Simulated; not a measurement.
The parent structure is KTaO3 in the cubic perovskite structure (space group Pm-3m, No. 221; a = 3.985 Å). Axes: x, y, z lie along the cube axes.

The values are results of PBEsol (plane waves to 420 eV, PAW, no SOC), not measurements.

Strains are applied to the cell with its other strains held at zero, and any free atomic positions relax.

One change was made to it. Results:

```json
[
 {"quantity": "smallest direct gap", "base": "2.75 eV", "after": "2.74 eV"},
 {"quantity": "pressure (mean of the normal stresses, compression positive)", "base": "0.00 GPa", "after": "2.57 GPa"}
]
```

Task: Name the change that was made.
(A) uniaxial strain ε_zz = −1.80 %
(B) uniaxial strain ε_zz = −1.20 %
(C) uniaxial strain ε_zz = −3.00 %

Result: B, uniaxial strain ε_zz = −1.20 %. For comparison, the pressure in the other runs: uniaxial strain ε_zz = −3.00 % gives 7.00 GPa; uniaxial strain ε_zz = −1.80 % gives 3.97 GPa.

With Ta present, leaving out spin-orbit coupling can change the band edges. Stability against distortions was not tested.

The program is a first-principles code.
